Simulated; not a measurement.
KMgF3, response to strain

The reference is KMgF3 in the cubic perovskite structure (space group Pm-3m, No. 221; a = 3.991 Å).

Strains are applied to the cell and any free atomic positions relax.

Method: PBEsol (plane waves to 420 eV, PAW, spin-orbit coupling left out).

| change | band gap | pressure | electron mass |
|---|---|---|---|
| base | 7.12 eV | 0.01 GPa | 0.51 mₑ (at Γ) |
| isotropic strain +0.60 % | [?] | [?] | [?] |
| isotropic strain +1.20 % | 6.86 eV | -2.38 GPa | 0.51 mₑ (at Γ) |
| isotropic strain +1.80 % | 6.74 eV | -3.43 GPa | 0.51 mₑ (at Γ) |
| isotropic strain +2.40 % | 6.62 eV | -4.38 GPa | 0.51 mₑ (at Γ) |
| isotropic strain +3.00 % | 6.50 eV | -5.25 GPa | 0.51 mₑ (at Γ) |

Question: What belongs in the blanks?

Answer: 
- isotropic strain +0.60 %, band gap: 6.99 eV
- isotropic strain +0.60 %, pressure: -1.24 GPa
- isotropic strain +0.60 %, electron mass: 0.50 mₑ (at Γ)

Masses are band curvatures over ±0.01 Å⁻¹ around the edge. Whether these cells are dynamically stable was not tested.

The program is a code for electronic structure.
